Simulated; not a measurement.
Related cells compared by their work function (top / bottom face where they differ).

Cell A: a slab of W (bcc, Im-3m) cut along (110), 21 atoms, oblique cell of 6.37 × 5.51 Å (28.7 Å²), symmetry Cm within 0.02 Å, 10.0 Å thick under 17 Å of vacuum, in-plane vectors held at the crystal's; planes from bottom to top: W4 × 5 | N; added, foreign or displaced atoms, above the top plane: N bound to 3 W at 1.97–2.17 Å; spin state with PBE: run without spin, k-point mesh 9×10×1.
```xyz
21
Lattice="6.3677 0.0000 0.0000 3.1838 4.5026 0.0000 0.0000 0.0000 26.5847" Properties=species:S:1:pos:R:3 pbc="T T T"
W      0.0051     0.0457     8.0934
W      3.1788     0.0460     8.0933
W      1.5919     2.3067     8.0848
W      4.7757     2.2880     8.0864
W      6.3671     2.2974    10.2662
W      3.1844     2.2971    10.2661
W      4.7758     0.0449    10.2626
W      1.5919     0.0485    10.2499
W     -0.0056     0.0445    12.5240
W      3.1894     0.0451    12.5241
W      1.5920     2.2850    12.5133
W      4.7758     2.3085    12.5128
W      6.3618     2.2987    14.7961
W      3.1899     2.2986    14.7967
W      4.7756     0.0603    14.7341
W      1.5918     0.0467    14.7699
W      0.0062     0.0392    17.0257
W      3.1776     0.0394    17.0259
W      1.5918     2.3905    16.9036
W      4.7759     2.2418    16.9960
N      1.5918    -0.3968    18.1124
```

Cell B: a slab of W (bcc, Im-3m) cut along (110), 6 atoms, oblique cell of 3.18 × 2.76 Å (7.2 Å²), symmetry Cm within 0.02 Å, 10.1 Å thick under 17 Å of vacuum, in-plane vectors held at the crystal's; planes from bottom to top: W × 5 | N; added, foreign or displaced atoms, above the top plane: N bound to 3 W at 1.98–2.00 Å; spin state with PBE: run without spin, k-point mesh 18×20×1.
```
CELL_PARAMETERS angstrom
      3.18384     0.00000     0.00000
      1.59192     2.25131     0.00000
      0.00000     0.00000    26.58474
ATOMIC_POSITIONS crystal
  W  0.99370 0.01253 0.30560
  W  0.49386 0.01227 0.38734
  W  0.99370 0.01255 0.47218
  W  0.49548 0.00906 0.55704
  W  0.01028 0.97938 0.64456
  N  0.38799 0.22421 0.68382
```

All numbers come from an electronic-structure code, plane waves with PAW, its PAW set soft_1, cutoff 420 eV, 500 eV for r2SCAN. The structures are at rest with PBE, within the held lattices; other levels are single points on them. Neutral cells; Fermi-Dirac smearing of at most 0.10 eV in the solids, energies taken to zero width. The lattices are those relaxed with PBE, so at other levels the solids can be strained, which adds to the spread. Larger cells are relaxed from a start prepared with the learned potential CHGNet till forces fall under 0.03 eV/Å, which some starts already meet. Cells are local rest points, mostly with their start's symmetry. The runs are scalar-relativistic, without spin-orbit coupling. No Hubbard U is applied. Values are for these cell sizes. A dispersion term ran beside these levels; it doesn't touch the electrons. Vacuum level less Fermi level; the slabs are metallic.

Task: Give the work function (top / bottom face where they differ) (eV) at the level r2SCAN, cell by cell.

Result: 
```json
[
 {"system": "A", "r2SCAN": "5.02 / 4.86"},
 {"system": "B", "r2SCAN": "6.64 / 4.86"}
]
```

With r2SCAN the top face's value of B exceeds that of A by 1.62 eV.

Task: Does the picture change with the functional?

Result: 
```
cell          PBE
----  -----------
A     4.97 / 4.79
B     6.43 / 4.79
```

With PBE the top face's value of B exceeds that of A by 1.46 eV.
